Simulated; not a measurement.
The reference is LiNbO3 (space group R3c, No. 161; a = 5.190 Å, c = 14.015 Å (hexagonal axes)).

The values are results of an electronic-structure code, PBE, PAW, cutoff 420 eV, scalar-relativistic without spin-orbit coupling, not measurements.

Before the change:

The pressure is 0.01 GPa.

The change: the cell is scaled by 0.9925 in all directions, atoms relaxed at fixed cell.

Estimate the effect on the pressure, energy relative to the base and largest internal atomic displacement.

The pressure (mean of the normal stresses, compression positive) grows by 2.488 GPa, from 0.01 GPa to 2.49 GPa; the energy goes up by 1.9 meV/atom; the largest internal atomic displacement amounts to 0.021 Å.

The cells carry an imposed strain or load. Stability against distortions was not tested.
